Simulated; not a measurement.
An input for the program (PBE) and the part of its output that reports the quasi-harmonic study. Lengths are of the primitive cell. Dynamical quadrupoles are not included in the interpolation of the phonons between the solved wave vectors. Spin-orbit coupling is not included.

Input:
```yaml
crystal:
  lattice:
    - [0.0, 3.3097194558, 3.3097194558]
    - [3.3097194558, 0.0, 3.3097194558]
    - [3.3097194558, 3.3097194558, 0.0]
  atoms:
    - { symbol: Cd, position: [0.0, 0.0, 0.0] }
    - { symbol: Te, position: [0.25, 0.25, 0.25] }
kpoints:
  mp_grid: { grid: [9, 9, 9] }
hamiltonian:
  xc: pbe
  pseudopotentials: { kind: paw }
scf:
  occupations: { method: fixed }
phonons:
  method: dfpt
  qmesh: [3, 3, 3]
  temperatures: { t_max: 1000, t_step: 25 }
  thermal_expansion: {}
checkpoint:
  write: run
```

```
--- Thermal expansion: 10 cells in 3 rounds, 0 GPa ---
  no lower state was reached at cell 4
  without vibrations: a 4.67972, b 4.67972, c 4.67972 Å, V 72.4676 Å³, B 35.14 GPa
  at 0 K: a 4.68438, b 4.68438, c 4.68438 Å, V 72.6845 Å³, B 34.73 GPa
  zero-point expansion: a +0.100, b +0.100, c +0.100, V +0.299 %
      T/K        a/Å        b/Å        c/Å       V/Å³ | expansion of a, b, c, V (1e-6/K)   | that of V in the mean from 25 °C | C_P, C_V (J/mol K of the cell) | B_T, B_S (GPa)
     0.00    4.68438    4.68438    4.68438    72.6845 |    0.00    0.00    0.00    0.00 |   15.19 |     0.000     0.000 |    34.73    34.73
   100.00    4.68480    4.68480    4.68480    72.7041 |    5.04    5.04    5.04   15.12 |   21.51 |    41.994    41.960 |    34.11    34.13
   200.00    4.68786    4.68786    4.68786    72.8464 |    7.41    7.41    7.41   22.24 |   23.56 |    47.814    47.671 |    33.15    33.25
   298.15    4.69148    4.69148    4.69148    73.0153 |    8.24    8.24    8.24   24.71 |       - |    49.130    48.872 |    32.20    32.37
   375.00    4.69453    4.69453    4.69453    73.1580 |    8.70    8.70    8.70   26.09 |   25.44 |    49.598    49.244 |    31.45    31.68
   475.00    4.69875    4.69875    4.69875    73.3552 |    9.24    9.24    9.24   27.72 |   26.32 |    49.978    49.487 |    30.49    30.80
   575.00    4.70321    4.70321    4.70321    73.5647 |    9.77    9.77    9.77   29.32 |   27.18 |    50.263    49.616 |    29.54    29.92
   675.00    4.70794    4.70794    4.70794    73.7867 |   10.32   10.32   10.32   30.97 |   28.04 |    50.519    49.696 |    28.59    29.06
   775.00    4.71294    4.71294    4.71294    74.0220 |   10.91   10.91   10.91   32.72 |   28.91 |    50.774    49.752 |    27.65    28.22
   875.00    4.71823    4.71823    4.71823    74.2714 |   11.53   11.53   11.53   34.58 |   29.82 |    51.047    49.796 |    26.73    27.40
   975.00    4.72382    4.72382    4.72382    74.5360 |   12.19   12.19   12.19   36.57 |   30.77 |    51.346    49.835 |    25.81    26.59
  1000.00    4.72527    4.72527    4.72527    74.6047 |   12.36   12.36   12.36   37.09 |   31.02 |    51.426    49.845 |    25.58    26.40
  the static fit leaves 0.001 meV an atom of the energies and, of the stresses, 0.000 GPa of each cell's largest along a strain (root mean squares over the cells), whose Pulay part it has at -0.012 GPa
  vibrations' free energy: its fit passes through its cells
  the electrons' free energy at temperature is in it; its fit leaves 0.0001 meV an atom at the most
  free energies summed between the sampled wave vectors
  estimated error of the fitted expansion in any direction: up to 0.117e-6/K, at 1000 K, with few degrees of freedom (an estimate, not a bound: it was exceeded on models of known expansion)
  by sums over the sampled wave vectors an expansion of the volume parts by up to 2.31e-6/K
  by a static energy of one degree less an expansion of the volume parts by up to 0.03e-6/K
  band gaps on the cells' k-points are 0.437 to 0.673 eV
```

Warnings of the run: phonon_interpolation_lacks_quadrupole_term, thermal_expansion_settings.

Cost: around 80 core-minutes (rough).

The crystal is held in this phase throughout; melting and phase transitions are not modelled.

The program is an electronic-structure code.
